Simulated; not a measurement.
## A computed series for MoS2: response to strain and stress

Start from MoS₂ (space group P-6m2, No. 187; a = 3.172 Å, c = 19.240 Å). Axes: x lies along a and z along c of the hexagonal cell.

Atoms relax in every strained cell; under biaxial strain the out-of-plane vector relaxes, under stress the whole cell.

All numbers come from r2SCAN+rVV10 (PAW, no SOC).

Q: Only one of these changes the space group of the base. Which?
(A) 3 GPa uniaxial compression along x
(B) biaxial strain −2.42 %, plane normal [001]
(C) biaxial strain +3.47 %, plane normal [001]
(D) biaxial strain −0.57 %, plane normal [001]

A: A, 3 GPa uniaxial compression along x. Computed: biaxial strain +3.47 %, plane normal [001]: P-6m2 (No. 187); 3 GPa uniaxial compression along x: Amm2 (No. 38); biaxial strain −2.42 %, plane normal [001]: P-6m2 (No. 187); biaxial strain −0.57 %, plane normal [001]: P-6m2 (No. 187)

Only the symmetry that the load breaks is released, and stability is untested.
